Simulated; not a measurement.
Start of a relaxation of a bare Ag wire along [110], 7 atoms a period:

```yaml
crystal:
  lattice:
    - [17.00000, 0.00000, 0.00000]
    - [0.00000, 15.50000, 0.00000]
    - [0.00000, 0.00000, 2.93449]
  atoms:
    - { symbol: Ag, position: [0.32738, 0.50000, 0.00000] }
    - { symbol: Ag, position: [0.41369, 0.36613, 0.50000] }
    - { symbol: Ag, position: [0.41369, 0.63387, 0.50000] }
    - { symbol: Ag, position: [0.50000, 0.50000, 0.00000] }
    - { symbol: Ag, position: [0.58631, 0.36613, 0.50000] }
    - { symbol: Ag, position: [0.58631, 0.63387, 0.50000] }
    - { symbol: Ag, position: [0.67262, 0.50000, 0.00000] }
```

These are PBE (plane waves to 420 eV, PAW) values and carry that method's errors. Mesh 1×1×22. No spin polarisation. It repeats along c; a and b span vacuum. An idealised model, cut from the bulk lattice. Values not marked SOC lack spin–orbit coupling. Fermi–Dirac width 0.05 eV. Atoms and the period are free.

**Question.** What does it relax into, and how much energy is released?

**Answer.** The free energy falls by 0.135 eV a period.

```yaml
crystal:
  lattice:
    - [17.00000, 0.00000, 0.00000]
    - [0.00000, 15.50000, 0.00000]
    - [0.00000, 0.00000, 2.81869]
  atoms:
    - { symbol: Ag, position: [0.33040, 0.50000, 0.00000] }
    - { symbol: Ag, position: [0.41510, 0.36696, 0.50000] }
    - { symbol: Ag, position: [0.41510, 0.63304, 0.50000] }
    - { symbol: Ag, position: [0.50000, 0.50000, 0.00000] }
    - { symbol: Ag, position: [0.58490, 0.36696, 0.50000] }
    - { symbol: Ag, position: [0.58490, 0.63304, 0.50000] }
    - { symbol: Ag, position: [0.66960, 0.50000, 0.00000] }
```
